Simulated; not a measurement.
# Si on the Ge site + 1 H in germanium

Level of theory: PBE, PAW (plane waves to 420 eV). Details: 64-site cell; 2×2×2 shifted k-points; start: the Ge site; H antibonding at the dopant; the functional closes the host's gap; finite-size errors of tenths of an eV; relaxed from one start, so a lower configuration may exist.

Neighbours after relaxation, in Å: of the Si atom: H 1.57, Ge 2.42, Ge 2.43, Ge 2.43, Ge 2.81; of the H atom: Si 1.57, Ge 2.65, Ge 2.65, Ge 2.65, Ge 2.77, Ge 2.77, Ge 2.77.

Formation energies E_f are those of the neutral cell. Chemical conditions: host crystal and elements as references (Δμ(Ge) = 0.00 eV, Δμ(Si) = 0.00 eV, Δμ(H) = 0.00 eV; Si taken from its element, since no compound that bounds it was computed at this level; H taken from its element, since no compound that bounds it was computed at this level; only phases computed here count, gases as isolated molecules at 0 K). Reference phases: Ge: germanium, H: H2 molecule in a box, Si: silicon.

The name describes the start; the neighbours show where the atoms ended.

```json
[
 {"charge": "0†", "moment (μB)": "quenched", "largest move off a lattice site (Å)": "0.59", "E_f, host crystal and elements as references (eV)": "1.38"}
]
```

† Not settled in this cell, so no level is given: charge 0: a level filled in part.

Starting moments that weren't kept: charge 0 began with 1 μB and ended with 0.0.
